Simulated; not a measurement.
TiS2 in the CdI2 type structure (space group P-3m1, No. 164; layered, stacked along the Cartesian z axis)

```cif
data_S2Ti
_chemical_formula_sum 'Ti1 S2'
_space_group_name_H-M_alt 'P 1'
_space_group_IT_number 1
_cell_length_a 3.29803
_cell_length_b 3.29803
_cell_length_c 5.34013
_cell_angle_alpha 90.000
_cell_angle_beta 90.000
_cell_angle_gamma 120.000
loop_
_space_group_symop_operation_xyz
  'x, y, z'
loop_
_atom_site_label
_atom_site_type_symbol
_atom_site_fract_x
_atom_site_fract_y
_atom_site_fract_z
_atom_site_occupancy
Ti1 Ti 0.00000 0.00000 0.00000 1
S1 S 0.33333 0.66667 0.26875 1
S2 S 0.66667 0.33333 0.73125 1
```

Computed with PBEsol-D3(BJ)/PAW, spin-orbit coupling left out. Settings: 16×16×9 k-points, 0.05 eV Fermi–Dirac smearing.

```json
{
  "volume_per_atom": "16.77 Å³",
  "density": "3.70 g/cm³",
  "band_gap": "zero",
  "total_energy": "-1416.281 eV/atom (σ→0; compares only within this code and set-up)"
}
```

Whether these cells are dynamically stable was not tested. The final runs are not spin-polarised. The zero or small gap of TiS2 can change with the level of theory.
